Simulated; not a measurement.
System: L1₂ (Cu3Au-type) Pt3Co. Method: revPBE (PAW).

Numerical settings: plane-wave cutoff 520 eV, 14×14×14 k mesh, Fermi–Dirac smearing 0.05 eV, spin-polarised with parallel moments, scalar-relativistic PAW data made under PBE.

Energies at three volumes about the minimum:

```
V (Å³/atom)  E − E_lowest (meV/atom)
-----------  -----------------------
14.578                          4.15
14.875                          0.00
15.173                          3.79
```

Problem. Fit a parabola by hand: where is the minimum, and what is the bulk modulus?

Solution. Slopes: (0.00 − 4.15)/(14.875 − 14.578) = -13.973 and (3.79 − 0.00)/(15.173 − 14.875) = 12.718 meV/Å³. Curvature E″ = 2 × (12.718 − (-13.973))/(15.173 − 14.578) = 89.718 meV/Å⁶. From the middle of the first interval, the slope vanishes at V0 = 14.7265 − (-13.973)/89.718 = 14.882 Å³/atom. B = V0 E″ = 14.882 × 89.718 meV/Å³ × 0.1602 GPa per meV/Å³ = 214 GPa. The full Birch–Murnaghan fit to all volumes gives V0 = 14.876 Å³/atom and B0 = 213 GPa.
